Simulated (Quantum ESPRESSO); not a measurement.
Output of a Quantum ESPRESSO run (abridged):

```
     file Al.pbe-n-kjpaw_psl.1.0.0.UPF: wavefunction(s)  3S 3P renormalized
     G-vector sticks info
     --------------------
     sticks:   dense  smooth     PW     G-vecs:    dense   smooth      PW
     Sum        1217     609    185                31967    11363    1935

     bravais-lattice index     =            0
     lattice parameter (alat)  =       5.6503  a.u.
     unit-cell volume          =     180.3890 (a.u.)^3
     number of atoms/cell      =            2
     number of atomic types    =            2
     number of electrons       =        19.00
     number of Kohn-Sham states=           14
     kinetic-energy cutoff     =      60.0000  Ry
     charge density cutoff     =     480.0000  Ry
     scf convergence threshold =      1.0E-09
     mixing beta               =       0.3000
     number of iterations used =            8  plain     mixing
     Exchange-correlation= PBE
                           (   1   4   3   4   0   0   0)

     crystal axes: (cart. coord. in units of alat)
               a(1) = (   1.000000   0.000000   0.000000 )
               a(2) = (   0.000000   1.000000   0.000000 )
               a(3) = (   0.000000   0.000000   1.000000 )

     reciprocal axes: (cart. coord. in units 2 pi/alat)
               b(1) = (  1.000000  0.000000  0.000000 )
               b(2) = (  0.000000  1.000000  0.000000 )
               b(3) = (  0.000000  0.000000  1.000000 )

     ./Al.pbe-n-kjpaw_psl.1.0.0.UPF
     Pseudo is Projector augmented-wave + core cor, Zval =  3.0
     Shape of augmentation charge: PSQ
     Using radial grid of 1135 points,  6 beta functions with:
     Q(r) pseudized with 0 coefficients

     ./Ru_ONCV_PBE-1.0.oncvpsp.upf
     Pseudo is Norm-conserving, Zval = 16.0
     Using radial grid of 1458 points,  6 beta functions with:

     atomic species   valence    mass     pseudopotential
     Al                3.00    26.98150     Al( 1.00)
     Ru               16.00   101.07000     Ru( 1.00)

     No symmetry found

   Cartesian axes

     site n.     atom                  positions (alat units)
         1        Al     tau(   1) = (   0.4975390   0.4920570   0.4945840  )
         2        Ru     tau(   2) = (   0.0024610   0.0079430   0.0054160  )

     number of k points=   172  Gaussian smearing, width (Ry)=  0.0037

     Number of k-points >= 100: set verbosity='high' to print them.

     Dense  grid:    31967 G-vectors     FFT dimensions: (  40,  40,  40)

     Smooth grid:    11363 G-vectors     FFT dimensions: (  27,  27,  27)

     Initial potential from superposition of free atoms

     starting charge      18.9972, renormalised to      19.0000

     Self-consistent Calculation

     iteration #  1     ecut=    60.00 Ry     beta= 0.30
     Davidson diagonalization with overlap
     ethr =  1.00E-02,  avg # of iterations =  3.9

     Threshold (ethr) on eigenvalues was too large:
     Diagonalizing with lowered threshold

     Davidson diagonalization with overlap
     ethr =  3.13E-04,  avg # of iterations =  1.8

     total energy              =    -228.13866255 Ry
     estimated scf accuracy    <       0.05699197 Ry

     iteration #  2     ecut=    60.00 Ry     beta= 0.30
     Davidson diagonalization with overlap
     ethr =  3.00E-04,  avg # of iterations =  1.9

     total energy              =    -228.14229391 Ry
     estimated scf accuracy    <       0.01136144 Ry

     iteration #  3     ecut=    60.00 Ry     beta= 0.30
     Davidson diagonalization with overlap
     ethr =  5.98E-05,  avg # of iterations =  1.2

     total energy              =    -228.14063687 Ry
     estimated scf accuracy    <       0.00427344 Ry

   [... 5 blocks of this kind left out ...]

     iteration #  9     ecut=    60.00 Ry     beta= 0.30
     Davidson diagonalization with overlap
     ethr =  2.23E-10,  avg # of iterations =  2.0

     total energy              =    -228.14104329 Ry
     estimated scf accuracy    <          1.3E-09 Ry

     iteration # 10     ecut=    60.00 Ry     beta= 0.30
     Davidson diagonalization with overlap
     ethr =  6.96E-12,  avg # of iterations =  2.1

     End of self-consistent calculation

     Number of k-points >= 100: set verbosity='high' to print the bands.

     the Fermi energy is    16.3761 ev

!    total energy              =    -228.14104329 Ry
     estimated scf accuracy    <          6.5E-11 Ry
     smearing contrib. (-TS)   =      -0.00029228 Ry
     internal energy E=F+TS    =    -228.14075101 Ry

     The total energy is F=E-TS. E is the sum of the following terms:
     one-electron contribution =     -68.33366909 Ry
     hartree contribution      =      44.20056167 Ry
     xc contribution           =     -22.63706439 Ry
     ewald contribution        =    -146.68127890 Ry
     one-center paw contrib.   =     -34.68930031 Ry

     convergence has been achieved in  10 iterations

     Forces acting on atoms (cartesian axes, Ry/au):

     atom    1 type  1   force =     0.00444995    0.01425047    0.00976187
     atom    2 type  2   force =    -0.00444995   -0.01425047   -0.00976187

     Total force =     0.025226     Total SCF correction =     0.000008

          total   stress  (Ry/bohr**3)                   (kbar)     P=       27.96
   0.00019616   0.00000774   0.00000530           28.86        1.14        0.78
   0.00000774   0.00018319   0.00001698            1.14       26.95        2.50
   0.00000530   0.00001698   0.00019087            0.78        2.50       28.08

   JOB DONE.
```

Problem. Write an input that gives this output.

Solution. Other spellings and defaults could give the same log, and not every line can be read from it. The input that was run (DFT, PBE, plane waves, SSSP 1.1.2 efficiency (PBE) pseudopotentials):

```fortran
&control
   calculation = 'scf'
   prefix = 'rual'
   outdir = './tmp'
   pseudo_dir = './'
   tprnfor = .true.
   tstress = .true.
/
&system
   ibrav = 0
   nat = 2
   ntyp = 2
   ecutwfc = 60
   ecutrho = 480
   occupations = 'smearing'
   smearing = 'gauss'
   degauss = 0.0036749
/
&electrons
   conv_thr = 1.0d-9
   mixing_beta = 0.3
/
ATOMIC_SPECIES
Al    26.9815  Al.pbe-n-kjpaw_psl.1.0.0.UPF
Ru   101.0700  Ru_ONCV_PBE-1.0.oncvpsp.upf
ATOMIC_POSITIONS angstrom
Al    1.4876416100    1.4712504300    1.4788061600
Ru    0.0073583900    0.0237495700    0.0161938400
K_POINTS automatic
7 7 7  0 0 0
CELL_PARAMETERS angstrom
   2.9900000000     0.0000000000     0.0000000000
   0.0000000000     2.9900000000     0.0000000000
   0.0000000000     0.0000000000     2.9900000000
```

The starting cell has typed, rounded lattice constants, without a prior relaxation at this level. Its atoms were displaced at random from the sites of space group no. 221. Spin polarisation is off.
